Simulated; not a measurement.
Base system: ZnSiP2 in the chalcopyrite structure (space group I-42d, No. 122; a = 5.3064 Å, c = 10.3798 Å). Axes: x, y, z lie along a, b, c of the conventional cell.

All numbers come from LDA (plane waves to 420 eV, PAW, no spin-orbit coupling).

Strains are applied to the cell and any free atomic positions relax.

One change was made to it. Results:

The energy increases by 7.9 meV/atom; the valence-band top at Γ (three highest levels, from the VBM) goes from 0.00, -0.11, -0.11 eV to 0.00, -0.26, -0.26 eV; the band gap falls by 0.30 eV to 0.81 eV; the pressure (mean of the normal stresses, compression positive) goes from zero to 3.17 GPa.

Q: Name the change that was made.
(A) uniaxial strain ε_zz = −1.50 %
(B) uniaxial strain ε_zz = −3.00 %
(C) uniaxial strain ε_zz = −2.25 %

A: B, uniaxial strain ε_zz = −3.00 %. For comparison, the band gap in the other runs: uniaxial strain ε_zz = −2.25 % gives 0.89 eV; uniaxial strain ε_zz = −1.50 % gives 0.97 eV.

Stability against distortions was not tested.

The program is a code for electronic structure.
